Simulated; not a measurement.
**By hand: formation energy of the neutral V_C in WC (P-6m2)**

Subject: the formation energy of the neutral V_C in WC (P-6m2). Reaction: 8 WC (P-6m2) → cell A + C (graphite).

A: a supercell of 16 sites of WC (P-6m2) with one empty C site amid 6 W; spin state with PBE: run without spin.

The program with PAW potentials; structures come from PBE+D3(BJ) relaxations, nuclei static, no net charge. The program runs with its PAW set soft_1. Other levels take these structures. The lattices are those relaxed with PBE+D3(BJ), so at other levels the solids can be strained. The runs are scalar-relativistic, without spin-orbit coupling. The cell is small for its defects, so this is an ordered compound on the host's lattice rather than an isolated defect. The value holds for the reservoirs listed; other chemical potentials shift it. Cell A has symmetry P-6m2 and got no random move, so less symmetric positions, which may lie lower, weren't tried.

Total energies of the cells in eV, at zero smearing width. They compare only within one column; the weights balance every element.

```csv
cell,atoms,weight,r2SCAN+D4
A: WC:V_C,15,+1,-84950.05157
C (graphite),4,+1/4,-1006.95905
WC (P-6m2),16,−1,-85204.87500
```

r2SCAN+D4: (-84950.05157) + 1/4 × (-1006.95905) − (-85204.87500) = 3.084 eV.

What follows from the r2SCAN+D4 value: The value above is the C-rich limit, with C (graphite) as reservoir. The host forms with -0.20 eV/atom at this level, so before it gives way to its other element Δμ(C) can go down to -0.20 × 2 = -0.40 eV (other compounds may narrow the range). The defect releases 1 C, so the C-poor limit is 3.08 + 1 × (-0.40) = 2.68 eV.

With the reservoirs of the reaction as written, and without entropy terms or charged states, the share of sites that hold the defect in equilibrium is exp(−3.08 eV/k_BT) = 3.0×10^-16 at 1000 K.
